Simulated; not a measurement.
## Effective masses and thermopower of LiF under load (space group R-3m)

```xyz
2
Lattice="-0.0276 2.0058 2.0058 2.0058 -0.0276 2.0058 2.0058 2.0058 -0.0276" Properties=species:S:1:pos:R:3 pbc="T T T"
Li     0.0000     0.0000     0.0000
F      1.9920     1.9920     1.9920
```

The numbers are results of PBE, rigid bands (plane waves, PAW, scalar-relativistic), not measurements. Condition of this run: biaxial stress in (111) of -2.4 GPa (compression positive) (the target of the relaxation). How the cell was made: cell and atoms relaxed with PBEsol, then loaded as said.

```
Item                                                                                                                                                           Value
---------------------------------------------------------------------------------------------------------------------------------------  ---------------------------
band gap                                                                                                                                                     8.95 eV
electron conductivity mass (300 K, dilute)                                                                                                                   0.89 mₑ
hole conductivity mass (300 K, dilute)                                                                                                                        3.3 mₑ
effective density of states N_c (300 K)                                                                                                                  2.1e19 cm⁻³
effective density of states N_v (300 K)                                                                                                                  5.3e20 cm⁻³
density-of-states mass, electrons                                                                                                                            0.90 mₑ
density-of-states mass, holes                                                                                                                                 7.6 mₑ
Seebeck coefficient, n-type 1e19 cm⁻³, 300 K                                                                                                               -282 μV/K
best n-type power factor at 300 K for τ = 10 fs (best axis; densities from 1e16 to 1e21 cm⁻³ tried, whether or not they can be reached)  3.9 μW/(cm·K²) at 1e20 cm⁻³
Seebeck coefficient, p-type 1e19 cm⁻³, 300 K                                                                                                                609 μV/K
```

Rigid bands; masses and Seebeck coefficients take one relaxation time τ for all states and one kind of carrier; polarons and phonon drag are left out. Spin-orbit coupling is left out. Geometry: cell and atoms relaxed with PBEsol.
